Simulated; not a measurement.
A calculation on BaF₂ (Pnma, No. 62, 12 atoms in the cell; start mp-555585; a measured phase of this formula has another space group) returned cohesive energy 5.99 eV/atom, band gap 7.04 eV.

Task: Which level of theory produced these numbers?
(A) LDA
(B) PBEsol
(C) r²SCAN+rVV10
(D) r²SCAN

Result: A, LDA

The others give: r²SCAN 5.43 eV/atom, 7.75 eV; r²SCAN+rVV10 5.55 eV/atom, 7.72 eV; PBEsol 5.49 eV/atom, 7.05 eV.

Unless a cell is named, each level is at its own relaxed cell (LDA 16.57, PBEsol 17.46, r²SCAN 17.87, r²SCAN+rVV10 17.53 Å³/atom).

Levels without +SOC have no spin–orbit coupling; where heavier elements are present it shifts gaps, mostly down, and can invert bands. Density-functional gaps are differences of (generalised) Kohn–Sham levels.

Caveats: the relaxation could not lower the start's symmetry, so the cell can be a saddle point above a distorted one (r²SCAN, r²SCAN+rVV10, PBEsol, LDA). The program's density-functional and Hartree–Fock values are scalar-relativistic unless marked +SOC, with PAW data made under PBE.

A start named mp-… is a Materials Project structure, which need not be a measured phase.
